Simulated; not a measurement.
# What x(P) = 0.5, 6 atoms, P-3m1 does to PtS2

Consider PtS2 in the CdI2 type structure (space group P-3m1, No. 164; a = 3.552 Å, c = 5.128 Å; layered, stacked along the Cartesian z axis).

The other end (x = 1) is PtP$_{2}$ (space group P-3m1, No. 164; a hypothetical phase, not in the database extracts checked; not truly layered, since P–P contacts of 2.48 Å link the slabs): 14.90 Å³/atom, gap zero; this end may not be an ambient phase.

Perturbation: P replaces 50.0 % of the S, ordered in a cell of 6 atoms (starting symmetry P-3m1) and fully relaxed.

Level of theory: r2SCAN+rVV10 (PAW, no spin-orbit coupling). k-mesh 15×15×5 (Γ-centred); smearing 0.05 eV (Fermi–Dirac), for the changed cell.

The volume per atom drops by 1.60 Å³ (18.68 Å³ → 17.08 Å³) and the density rises by 0.69 g/cm³ to 8.37 g/cm³. The shortest interatomic distance stays essentially unchanged (4.515 bohr against 4.512 bohr) and the band gap becomes zero (base: 0.80 eV). The mixing energy is +0.08 eV/atom (to 0.01 eV only: unlike meshes or grids) (against an end that may be hypothetical) and the deviation of the volume from the linear (Vegard-type) interpolation is +1.7 %.

Final structure:

```xyz
6
Lattice="3.5967 0.0000 0.0000 -1.7984 3.1149 0.0000 0.0000 0.0000 9.1452" Properties=species:S:1:pos:R:3 pbc="T T T"
Pt     0.0000     0.0000     0.0000
Pt     0.0000     0.0000     4.5726
S      0.0000     2.0766     1.2207
P      0.0000     2.0766     5.7515
P      1.7984     1.0383     3.3937
S      1.7984     1.0383     7.9245
```

Cost of the whole job for the changed cell (relaxation, final SCF and bands): very roughly 3 core-minutes.

These are small ordered cells, not random alloys; other orderings at the same x differ. Spin-orbit coupling, missing from the scalar runs, can matter with Pt. Stability against distortions was not tested. All final runs are without spin polarisation.
